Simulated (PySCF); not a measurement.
PySCF 2.14.0, CAM-B3LYP/def2-svp: Cr(O)2(Cl)(Br) ([O]=[Cr](=[O])([Cl])[Br]), 5 atoms. The geometry is a generated start, not checked to be a minimum at this level.

```yaml
task: energy and gradient
method: cam-b3lyp
basis: def2-svp
mol.max_memory: 7000 MB
mf.init_guess: minao (default)
mf.DIIS: CDIIS (default)
mf.diis_space: 8 (default)
mf.conv_tol: 1e-09 (default)
mf.grids.level: 3 (default)
basis functions (reference run): 109
grid points (reference run): 88376
```

```xyz
5

Cr     0.1940    -0.0473     0.0056
O      1.1407     0.5661    -1.0529
O      0.7897    -0.5060     1.3581
Cl    -0.8476    -1.5719    -0.8212
Br    -1.2767     1.5591     0.5105
```

The reference run uses exact four-centre integrals. One run each, on a shared machine, so no times are given.

Settings tried, all else as in the reference:
- density fitting, auxbasis = def2-universal-jfit
- density fitting, auxbasis = autoaux
- density fitting of J alone, exact K
- density fitting

Problem. Which of these stay within 0.10 meV/atom in energy, 1.0 meV/Å in forces (largest component) of the reference run?

Solution. Within it: density fitting. At the edge (between 0.75 and 1.33 times the tolerance): density fitting, auxbasis = autoaux. Outside: density fitting of J alone, exact K; density fitting, auxbasis = def2-universal-jfit.

```
setting                                          energy against the reference  difference in forces (largest component)
-----------------------------------------------  ----------------------------  ----------------------------------------
density fitting                                               −0.025 meV/atom                                0.50 meV/Å
density fitting, auxbasis = autoaux                           +0.045 meV/atom                                 1.0 meV/Å
density fitting of J alone, exact K                            −0.41 meV/atom                                0.15 meV/Å
density fitting, auxbasis = def2-universal-jfit               +27000 meV/atom                                 510 meV/Å
```

Total energies are compared; such shifts often cancel in part in energy differences. def2-universal-jfit is made for Coulomb alone and misses functions that exchange needs. No test of the SCF solution's stability was run. Also tried and not ranked: density fitting, auxbasis = def2-universal-jkfit (same energy as a listed run); COSX exchange (sgx_fit, pjs) with fitted J, mf.with_df.grids_level_i = 1, mf.with_df.grids_level_f = 1 (gradient came out as NaN); COSX exchange (sgx_fit, pjs) with fitted J, mf.with_df.grids_level_i = 1, mf.with_df.grids_level_f = 2 (default) (gradient came out as NaN); COSX exchange (sgx_fit, pjs) with fitted J, mf.with_df.grids_level_i = 1, mf.with_df.grids_level_f = 3 (gradient came out as NaN); COSX exchange (sgx_fit, pjs) with fitted J, mf.with_df.grids_level_i = 1, mf.with_df.grids_level_f = 4 (gradient came out as NaN). The tolerance is a choice made for this comparison.
